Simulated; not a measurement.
What each level gives and costs: a (110) slab of Nb3Sn (cut from a parent of space group no. 223; 16 atoms in the cell)

Cell: a = 5.3278 Å, b = 7.5346 Å, c = 20.5888 Å, α = 90.00°, β = 90.00°, γ = 90.00°.

Program: an electronic-structure code, PAW files made with PBE; each row names its functional.

Base settings: kpoints.mp_grid.grid = 5 4 1; hamiltonian.xc = pbesol; hamiltonian.pseudopotentials = {kind: paw} (the program's default PAW files); scf.occupations.method = gaussian; scf.occupations.width = 0.1 eV.

Differences are taken from r2SCAN, a reference of convenience: it is no measurement, and no ranking of the functionals follows.

Core times come from one kind of shared machine and are given to one figure; runs under 30 s give none.

The starting cell comes from a database of computed structures (which also holds hypothetical and non-ambient phases and stackings), without a prior relaxation at this level. The slab is cut from that crystal, and its faces are unrelaxed. Its lattice was rescaled in the plane by a random factor within 2.5 % of one. Spin polarisation is off. The two faces of this cut differ, and no dipole correction was used. In the base run, forces exceed 1 eV/Å.

| level | largest difference in the force on any atom (eV/Å) | core time / reference (rough) |
|---|---|---|
| LDA (PW92) | 0.573 | 0.4 |
| PBE | 0.201 | 0.4 |
| RPBE | 0.411 | 0.4 |
| revPBE | 0.353 | 0.4 |
| BLYP | 0.636 | 0.4 |
| PBEsol | 0.303 | 0.4 |
| r2SCAN | 0.000 | 1 |

Keys are those of the program.
